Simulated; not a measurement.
N on the 1x1 (111) surface of fcc Pt, one in a 2x2 cell, energies for each (27.3 Å²). Energies are against ½ N2(g), without zero-point or thermal terms; each row is named by its start.

Calculation: PBE (plane waves to 420 eV, PAW).

Problem. Which site binds most strongly?
A. hollow Pt-Pt-Pt over Pt at depth 2.3 Å
B. top Pt
C. hollow Pt-Pt-Pt over Pt at depth 4.6 Å

Solution. C, hollow Pt-Pt-Pt over Pt at depth 4.6 Å. Adsorption energies: hollow Pt-Pt-Pt over Pt at depth 4.6 Å 0.41 eV; hollow Pt-Pt-Pt over Pt at depth 2.3 Å 0.69 eV; top Pt 2.76 eV.
